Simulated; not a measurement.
Starting structure for a constructed model of the (110) surface of bcc Fe, ferromagnetic, a pseudomorphic layer of Mg in the host's stacking (bottom of the slab: a bare face, its two planes held).

```xyz
7
Lattice="2.4515 0.0000 0.0000 -0.8172 2.3113 0.0000 0.0000 0.0000 28.5000" Properties=species:S:1:pos:R:3 pbc="T T T"
Fe     0.8172     1.1556     8.0091
Fe     0.0000     0.0000    10.0107
Fe     0.8172     1.1556    12.0123
Fe     0.0000     0.0000    14.0139
Fe     0.8172     1.1556    16.0156
Fe     0.0000     0.0000    18.0172
Mg     0.8172     1.1556    20.4909
```

Calculation: PBE (plane waves to 420 eV, PAW).

Slab: 7 atoms, 12.5 Å thick at the start; k 16x16x1, smearing 0.1 eV, dipole-corrected; 2 atoms held, the rest relaxed; start symmetry kept, larger cells not searched; spin-polarised, no spin-orbit, no U. Held atoms (counted from 1): 1, 2.

Problem. Which atoms move most when this structure relaxes, how far, and what energy is gained?

Solution. the energy falls by 0.039 eV. The run ends with a moment of 13.4 μB a cell. It is one candidate, not shown to be the stable structure of the face. Moves over a fifth of the largest (Å, atoms counted from 1):

```json
[
 {"atom": "Mg7", "Δx": "0.00", "Δy": "0.00", "Δz": "-0.17"}
]
```

Path of the relaxation:

| step | E − E_final (eV) | largest force component (eV/Å) |
|---|---|---|
| 1 | 0.039 | 0.389 |
| 2 | 0.002 | 0.119 |
| 3 | 0.000 | 0.033 |
| 4 | 0.000 | 0.001 |
